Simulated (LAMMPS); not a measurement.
Simulation of a wire of HgSe (zinc blende), 30 Å across along [-1-12] of the conventional cell, 2548 atoms, pulled at 1e+09 /s and 300 K to an engineering strain of 0.35.

Computed with classical MD, pair style sw, file CdTeZnSeHgS0.sw; code LAMMPS.

### Question
Give the Young's modulus (slope to 2 % strain), the largest stress, the mean stress over the last third, the strain at the first drop as this potential yields it.

### Answer
Young's modulus (slope to 2 % strain): 41 GPa; largest stress: 3.6 GPa; mean stress over the last third: 0.23 GPa; strain at the first drop: 0.11.
